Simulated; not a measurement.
A thermal frame of WSi2 (C11b type), cell Si36W18, started from the crystal [in the run: it stayed crystalline; mean temperature 311 K (target 300 K); density 9.64 g/cm³, volume +2 % from the start crystal's], from MD with PBE at 300 K. Computed with PBE (plane waves, PAW).

```yaml
plane_wave_cutoff: 420 eV
k-points: 2x2x2 mesh shifted by half a step
Fermi-Dirac width: 0.086 eV
spin: not polarised; no spin-orbit coupling
```

A check of the k-sampling: on the last frame of the same run a denser mesh moved the PBE forces by 0.047 eV/Å rms, the static pressure by 0.10 GPa and the free energy by 3 meV/atom.

```
CELL_PARAMETERS angstrom
      9.71854     0.00000     0.00000
      0.00000     9.72219     0.00000
      0.00000     0.00000     7.87598
ATOMIC_POSITIONS crystal
  Si 0.18254 0.15663 0.16193
  Si 0.01102 0.99568 0.31983
  Si 0.00728 0.00590 0.65461
  Si 0.18394 0.15691 0.83699
  W  0.01123 0.00049 0.99124
  W  0.18170 0.16761 0.48616
  Si 0.18816 0.48662 0.15371
  Si 0.02243 0.32015 0.32132
  Si 0.00850 0.32849 0.66150
  Si 0.17922 0.49670 0.83034
  W  0.01494 0.33410 0.99038
  W  0.18250 0.50510 0.47637
  Si 0.17792 0.83408 0.14513
  Si 0.02061 0.66974 0.31171
  Si 0.01353 0.65981 0.64292
  Si 0.18436 0.83186 0.81889
  W  0.01399 0.66903 0.98464
  W  0.18959 0.83920 0.48708
  Si 0.50462 0.15987 0.14415
  Si 0.35092 0.99320 0.31854
  Si 0.35228 0.00361 0.63909
  Si 0.51639 0.15292 0.81877
  W  0.34986 0.00169 0.98893
  W  0.51099 0.15910 0.47936
  Si 0.51349 0.49865 0.14511
  Si 0.34636 0.33691 0.31419
  Si 0.34369 0.33620 0.65487
  Si 0.51204 0.49750 0.80672
  W  0.34733 0.32907 0.98859
  W  0.51702 0.50100 0.48080
  Si 0.52342 0.83263 0.14158
  Si 0.35469 0.66170 0.31146
  Si 0.34017 0.65965 0.63502
  Si 0.51428 0.82605 0.81587
  W  0.34292 0.66344 0.98090
  W  0.51643 0.83225 0.48068
  Si 0.84326 0.16643 0.15765
  Si 0.67258 0.99106 0.31631
  Si 0.66936 0.99368 0.65958
  Si 0.84568 0.16468 0.81294
  W  0.68517 0.99569 0.98390
  W  0.84642 0.16195 0.48812
  Si 0.83996 0.49094 0.15365
  Si 0.67617 0.32619 0.32241
  Si 0.67113 0.33682 0.64370
  Si 0.84961 0.49669 0.82898
  W  0.68233 0.32787 0.96998
  W  0.85153 0.50120 0.47627
  Si 0.84289 0.83527 0.15595
  Si 0.69119 0.67279 0.32150
  Si 0.69131 0.66446 0.64581
  Si 0.84273 0.83633 0.81455
  W  0.68088 0.65944 0.98089
  W  0.84997 0.83168 0.48953
```

### Question
Give the forces on all atoms (eV/Å), the static pressure (no kinetic part).

### Answer

```
atom              Fx Fy Fz
----  --------------------
Si1    -0.079 0.385 -0.695
Si2      0.250 0.195 0.518
Si3    1.022 -0.728 -0.259
Si4    -0.393 0.680 -1.182
W5     0.177 -0.073 -0.444
W6     -0.171 -0.090 0.617
Si7    -0.978 1.248 -0.430
Si8     -0.912 1.088 0.255
Si9     0.542 0.283 -1.091
Si10   -0.154 0.326 -0.745
W11   -0.193 -0.871 -0.242
W12    -0.144 -1.374 0.805
Si13    0.412 -0.331 0.339
Si14   -0.241 -0.405 0.362
Si15     0.243 0.548 0.594
Si16   -0.454 0.008 -0.182
W17   -0.258 -0.064 -0.234
W18   -1.477 -0.723 -0.551
Si19     1.022 0.692 0.573
Si20   -0.294 0.095 -0.172
Si21   -0.677 -0.531 1.075
Si22   -0.214 1.168 -0.062
W23   -0.123 -1.334 -0.778
W24      0.604 1.076 0.383
Si25   0.466 -0.059 -0.271
Si26    0.419 -0.709 0.984
Si27  -0.068 -0.479 -0.726
Si28     0.107 0.305 1.088
W29     0.444 0.265 -0.769
W30   -0.466 -0.590 -0.270
Si31   -0.895 -0.589 0.199
Si32    -0.587 0.696 0.077
Si33     0.644 0.645 1.143
Si34   -0.443 -0.269 0.204
W35      1.144 0.170 0.041
W36     0.108 -0.647 0.308
Si37   0.194 -0.119 -0.734
Si38     0.770 0.898 0.642
Si39    1.031 0.317 -1.412
Si40    -0.102 0.134 0.840
W41     -0.796 0.186 0.142
W42    -0.380 0.437 -0.479
Si43    0.689 0.398 -0.297
Si44    0.268 0.284 -0.382
Si45    0.935 -0.532 0.077
Si46    0.070 0.184 -0.800
W47     -0.726 0.004 1.562
W48    -0.339 -0.970 0.922
Si49   0.734 -0.527 -0.818
Si50  -0.720 -0.866 -0.340
Si51   -0.667 -0.334 0.237
Si52    0.908 -0.641 0.768
W53     -0.115 0.746 0.243
W54    -0.142 0.394 -0.630
```
- static pressure (no kinetic part): -0.30 GPa
